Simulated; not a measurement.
For LiGaO₂ (R-3m, No. 166, 4 atoms in the primitive cell, a and c of the hexagonal cell; start mp-8002; the layered high-pressure phase, not the orthorhombic one found at ambient pressure), LDA (PAW) gives:

lattice constant a: 2.881 Å
c axis length: 14.174 Å

What does PBE-D3(BJ) (plane waves, PAW) give for the same quantities?


- lattice constant a: 2.921 Å (grows by 1.4 %)
- lattice parameter c: 14.377 Å (goes up by 1.4 %)

Changes are worked out from the printed values.

Unless a cell is named, each level is at its own relaxed cell (LDA 8.49, PBE-D3(BJ) 8.86 Å³/atom).

Caveats: the relaxation could not lower the start's symmetry, so the cell can be a saddle point above a distorted one (LDA, PBE-D3(BJ)). The program's density-functional and Hartree–Fock values are scalar-relativistic unless marked +SOC, with PAW data made under PBE.

A start named mp-… is a Materials Project structure, which need not be a measured phase.
